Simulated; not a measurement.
**FeS2, element substitutions**

Start from FeS2 (space group Pnnm, No. 58; non-magnetic).

```cif
data_Fe2S4
_chemical_formula_sum 'Fe2 S4'
_space_group_name_H-M_alt 'Pnnm'
_space_group_IT_number 58
_space_group_name_Hall '-P 2 2n'
_cell_length_a 4.36748
_cell_length_b 5.33315
_cell_length_c 3.34441
_cell_angle_alpha 90.000
_cell_angle_beta 90.000
_cell_angle_gamma 90.000
loop_
_atom_site_label
_atom_site_type_symbol
_atom_site_symmetry_multiplicity
_atom_site_Wyckoff_symbol
_atom_site_fract_x
_atom_site_fract_y
_atom_site_fract_z
_atom_site_occupancy
Fe1 Fe 2 a 0.00000 0.00000 0.00000 1
S1 S 4 g 0.20718 0.62557 0.00000 1
```

Each row replaces one element on all its sites; cell and atoms are relaxed.

Calculations: PBEsol, no spin-orbit coupling.

```tsv
change	density	shortest interatomic distance	space group
base	5.11 g/cm³	219.2 pm	Pnnm (No. 58)
Fe → Ge	___	235.6 pm	Pnnm (No. 58)
Fe → Ir	8.74 g/cm³	233.8 pm	Pnnm (No. 58)
S → Os	___	___	Immm (No. 71)
```

What belongs in the blanks?


- Fe → Ge, density: 4.03 g/cm³
- S → Os, density: 18.72 g/cm³
- S → Os, shortest interatomic distance: 260.3 pm

Other magnetic orders, which the real material may have, were not ruled out. Whether these cells are dynamically stable was not tested. As relaxed here, GeS2, IrS2 and FeOs2 are hypothetical phases, not in the database extracts checked. Seeded moments were not kept for the base. FeOs2 ended ferromagnetic, with about 1.6 μB on Fe; the other final runs are not spin-polarised. GeS2 changed shape or symmetry markedly on relaxing and may have left the parent's structure type. IrS2 has a high density of states at the Fermi level and may be magnetic at this level.
